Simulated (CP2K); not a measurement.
## Short convergence ladders for NiSi₂ (I4mm, 3 atoms in the cell)

```
CELL_PARAMETERS angstrom
      3.81397     0.00000     0.00000
      1.90699     3.30300     0.00000
      1.90699     1.10100     3.11409
ATOMIC_POSITIONS crystal
  Si 0.25000 0.25000 0.25000
  Si 0.75000 0.75000 0.75000
  Ni 0.00927 0.00927 0.99073
```

Base method: PBE, GPW, DZVP-MOLOPT-SR-GTH basis, GTH-PBE potentials (GTH_POTENTIALS) (CP2K 2026.2).

Base settings: CUTOFF = 600 Ry; REL_CUTOFF = 50 Ry; SMEAR/METHOD = FERMI_DIRAC; ELECTRONIC_TEMPERATURE = 1160.45 K; KPOINTS/SCHEME = MONKHORST-PACK 5 5 5; XC_FUNCTIONAL = PBE; Si/BASIS_SET = DZVP-MOLOPT-SR-GTH-q4; Si/POTENTIAL = GTH-PBE-q4; Ni/BASIS_SET = DZVP-MOLOPT-SR-GTH-q18; Ni/POTENTIAL = GTH-PBE-q18.

**The k-point mesh**

Moved along: GAMMA_CENTERED.

The second cell is the first with its lattice scaled by 0.98.

Only quantities that move along the ladder and can be compared are tabulated.

| KPOINTS/SCHEME | free energy less the last step's (meV/atom) | energy of the compressed cell less the first (meV/atom) | pressure (GPa) | largest difference of a force vector from the last step's (eV/Å) |
|---|---|---|---|---|
| MONKHORST-PACK 2 2 2 | 377.35 | 67.73 | 8.37 | 0.164 |
| MONKHORST-PACK 3 3 3 | 96.07 | 42.13 | 3.50 | 0.063 |
| MONKHORST-PACK 4 4 4 | 34.41 | 50.81 | 5.57 | 0.002 |
| MONKHORST-PACK 5 5 5 | 13.90 | 51.56 | 5.22 | 0.012 |
| MONKHORST-PACK 6 6 6 | 1.59 | 52.16 | 5.29 | 0.003 |
| MONKHORST-PACK 7 7 7 | -3.85 | 48.64 | 4.56 | 0.003 |
| MONKHORST-PACK 8 8 8 | 0.65 | 47.86 | 4.68 | 0.002 |
| MONKHORST-PACK 10 10 10 | 0.00 | 49.50 | 4.84 | 0.000 |

Coarsest KPOINTS/SCHEME that holds the free energy within 2 meV/atom of the last step, with all finer ones: MONKHORST-PACK 8 8 8; the step before is off by 3.8 meV/atom.

Coarsest KPOINTS/SCHEME that holds the pressure within 1 GPa of the last step, with all finer ones: MONKHORST-PACK 4 4 4; the step before is off by 1.3 GPa.

**The k-point mesh at a smearing width of 0.05 eV**

In this ladder: ELECTRONIC_TEMPERATURE = 580.23 K. Moved along: GAMMA_CENTERED.

The second cell is the first with its lattice scaled by 0.98.

Only quantities that move along the ladder and can be compared are tabulated.

```tsv
KPOINTS/SCHEME	free energy less the last step's (meV/atom)	energy of the compressed cell less the first (meV/atom)	pressure (GPa)	largest difference of a force vector from the last step's (eV/Å)
MONKHORST-PACK 4 4 4	37.56	51.35	5.74	0.000
MONKHORST-PACK 5 5 5	14.55	52.41	5.28	0.014
MONKHORST-PACK 6 6 6	1.94	52.57	5.32	0.004
MONKHORST-PACK 7 7 7	-4.67	48.77	4.53	0.002
MONKHORST-PACK 8 8 8	1.25	46.77	4.49	0.003
MONKHORST-PACK 10 10 10	0.00	49.78	4.81	0.000
```

Coarsest KPOINTS/SCHEME that holds the energy of the compressed cell less the first within 2 meV/atom: not settled: the last two steps still differ by 3.0 meV/atom, over half the tolerance, so the ladder does not show it.

Coarsest KPOINTS/SCHEME that holds the forces within 0.01 eV/Å of the last step, with all finer ones: MONKHORST-PACK 6 6 6; the step before is off by 0.014 eV/Å.

Coarsest KPOINTS/SCHEME that holds the pressure within 0.2 GPa: not settled: the last two steps still differ by 0.32 GPa, over half the tolerance, so the ladder does not show it.

Two neighbours can agree and both be off: MONKHORST-PACK 5 5 5 and MONKHORST-PACK 6 6 6 differ by 0.16 meV/atom in the energy of the compressed cell less the first, yet lie about 2.8 meV/atom from the last step.

**The width of Methfessel-Paxton smearing**

In this ladder: SMEAR/METHOD = METHFESSEL_PAXTON; ELECTRONIC_TEMPERATURE = default; KPOINTS/SCHEME = MONKHORST-PACK 8 8 8; GAMMA_CENTERED = T.

Narrow widths need finer meshes than wide ones, so the last steps can hold mesh noise.

Only quantities that move along the ladder and can be compared are tabulated; pressure and forces are left out, as mesh noise rules them at narrow widths.

```tsv
SIGMA	free energy less the last step's (meV/atom)
1 eV	0.62
0.5 eV	-1.83
0.3 eV	-1.19
0.1 eV	0.00
```

Widest SIGMA that holds the free energy within 1 meV/atom: not settled: the last two steps still differ by 1.2 meV/atom, over half the tolerance, so the ladder does not show it.

On the base run: the starting cell has typed, rounded lattice constants, without a prior relaxation at this level. Its lattice was rescaled by up to half a per cent. One atom was moved a little off its site on purpose. Spin polarisation is off. Values carry the incompleteness of an atom-centred basis. In the base run, with a pressure of about 5 GPa the cell is away from its equilibrium volume at this level.

Left out of this page: 2 runs of the series outside the window shown, repeating another row's setting, or not comparable.
